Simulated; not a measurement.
A computed series for Al2Au: element substitutions

Base system: Al₂Au (space group Fm-3m, No. 225).

```
Al2Au
1.0
    0.00000     3.02996     3.02996
    3.02996     0.00000     3.02996
    3.02996     3.02996     0.00000
Al Au
2 1
Cartesian
  1.51498   1.51498   1.51498
  4.54494   4.54494   4.54494
  0.00000   0.00000   0.00000
```

Each row replaces one element on all its sites; cell and atoms are relaxed.

Calculations: PBE/PAW, spin-orbit coupling left out.

```csv
case,shortest interatomic distance,density
base,2.624 Å,7.49 g/cm³
Al → Si,?,?
Au → Tl,2.899 Å,5.72 g/cm³
Au → Pt,2.575 Å,7.87 g/cm³
```

Question: What belongs in the blanks?

Answer: 
- Al → Si, shortest interatomic distance: 2.627 Å
- Al → Si, density: 7.53 g/cm³

Stability against distortions was not tested. As relaxed here, AuSi2 and Al2Tl are hypothetical phases, not in the database extracts checked. All final runs are without spin polarisation. An odd electron count without spin: AuSi2, Al2Au and Al2Tl.
